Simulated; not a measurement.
Base system: InS (space group Pnnm, No. 58; a = 4.378 Å, b = 10.682 Å, c = 3.950 Å).

Method: plane-wave PAW DFT at the PBEsol level (unnamed code 420 eV), no spin-orbit coupling, earlier PAW set.

For the base:

```
Quantity                         Value
-----------------------------  -------
Shortest interatomic distance  2.517 Å
```

Now apply this change: cell and atoms relaxed at a pressure of 4.2 GPa.

Estimate the effect on the shortest interatomic distance.

The shortest interatomic distance falls by 0.016 Å (2.517 Å → 2.501 Å).

Load acts through the strain it causes; cell and atoms are relaxed under it. Stability against distortions was not tested. The base started in P2_1/c and relaxed to Pnnm at this level.
